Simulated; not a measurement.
Si (diamond structure), cut as [110] wire, round, 3.49 nm across, 4 periods a cell, H-ended

Cell contents Si724H156 (880 atoms). The cell is periodic, with vacuum round the object.

Method: PBE, support functions at accuracy medium on the grid of 420 eV (PAW).

Basis: localised support functions (accuracy medium) on a full density matrix. k-points: zone centre alone; occupations: fixed; spin polarisation not allowed. Spin-orbit coupling is left out.

Geometry partly relaxed: the largest remaining force component is 0.209 eV/Å. The period along the axis is held at the bulk value.

```
Property                                                                                                                                     Result
-----------------------------------------------------------------------------------  --------------------------------------------------------------
electronic character                                                                                                                   not metallic
gap at the zone centre of the supercell (an upper bound where the edges lie off it)                                                         0.84 eV
depth of the highest filled level under the vacuum level                                                                                    4.74 eV
depth of the lowest empty level under the vacuum level                                                                                      3.90 eV
weight of the highest filled level on the ending and the atoms that carry it                                                                   0.02
weight of the lowest empty level on the ending and the atoms that carry it                                                                     0.04
change of bonding against the cut                                                                                                              none
number of neighbours within 2.835 Å (ending not counted)                             1 for 8 atoms, 2 for 4 atoms, 3 for 124 atoms, 4 for 588 atoms
mean Si-Si distance (least to greatest)                                                                                    2.366 Å (2.334 to 2.422)
cost of relaxation and final run                                                                                about 8 core-hours (a rough figure)
```
